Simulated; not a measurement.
For TaSi₂ (P6₄22, No. 181), PBE-D3(BJ) (plane waves, PAW) gives:

| Item | Result |
|---|---|
| lattice constant a | 4.747 Å |
| lattice parameter c | 6.541 Å |

Q: What does r²SCAN (PAW) give for the same quantities?

A: 
- lattice constant a: 4.779 Å (goes up by 0.7 %)
- lattice parameter c: 6.556 Å (rises by 0.2 %)

Changes are worked out from the printed values.

Unless a cell is named, each level is at its own relaxed cell (PBE-D3(BJ) 14.18, r²SCAN 14.41 Å³/atom).

Levels without +SOC leave out spin–orbit coupling, which shifts energies and cells of such heavy elements.

The program's density-functional and Hartree–Fock values are scalar-relativistic unless marked +SOC, with PAW data made under PBE.
